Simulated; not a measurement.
Formation energies of neutral defects against the elements (graphite for carbon, diatomic gases, S8), in TiSi2 (Fddd) (eV), each at one geometry relaxed with PBE and evaluated with PBE, r2SCAN. Set-up: 48-site cell; 4×5×4 shifted k-points; no Hubbard U; not converged in cell size; the relaxation kept the symmetry of the starting site; flagged in the runs: for some of the defects a host that isn't quite at rest in this cell.

```csv
defect,PBE,r2SCAN
B on the Si site,1.79,1.85
Mo on the Ti site,0.14,0.19
Ge on the Si site,0.32,0.28
Ti vacancy,3.86,4.16
Si on the Ti site,4.24,4.73
Ti on the Si site,0.91,0.72
Si vacancy,2.46,2.42
```

PBE less r2SCAN: over the 7 rows with both numbers (drawn at random from the settled rows of this host; unsettled states are left out), mean -0.09 eV, median -0.05 eV, mean size 0.17 eV, from -0.49 to 0.18 eV.
